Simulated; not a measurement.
Bond-angle distributions (per cent of the angles at each element, bins of 10°) of a relaxed model of amorphous hafnia (Hf27O54) at 8.31 g/cm³. Level of theory: PBE, scalar-relativistic without spin-orbit coupling (plane waves to 420 eV, PAW).

Preparation: random packing, a CHGNet melt and quench, and a DFT relaxation. O atoms were pushed apart under 1.9 Å during the dynamics, to hinder bonds among them. The hot cell started wider than the set density and was brought back towards it in steps. It is the lowest in DFT energy of 4 quenches. It is a model cell: composition and starting density were chosen by hand, and all elements were melted together. No dispersion term was used. Its density started from a set value of 8.29 and ended at 8.31 g/cm³. The simulated quench (nominally 240 K/ps over its main leg) is rapid and tends to freeze in more defects than a deposited or slowly cooled glass has. A cell of this size samples the disorder only roughly. The volume was free in the relaxation, at fixed shape. Stress components on the final sampling reach 2.1 GPa.

Cut-offs for bonds: Hf-Hf 3.34 Å, Hf-O 2.76 Å, O-O 1.58 Å. Two cations that share two anions don't count as bonded, nor two that share one unless they lie closer than Hf-Hf 3.25 Å.

| angle (°) | at Hf | at O |
|---|---|---|
| 50-60 | 0 | 0 |
| 60-70 | 4 | 0 |
| 70-80 | 25 | 0 |
| 80-90 | 16 | 2 |
| 90-100 | 12 | 20 |
| 100-110 | 9 | 32 |
| 110-120 | 6 | 11 |
| 120-130 | 4 | 13 |
| 130-140 | 6 | 12 |
| 140-150 | 8 | 6 |
| 150-160 | 5 | 2 |
| 160-170 | 3 | 1 |
| 170-180 | 1 | 0 |

They go with these counts of neighbours within the cut-offs, cation contacts included: Hf mean 6.1, most often 6; O mean 3.1, most often 3.
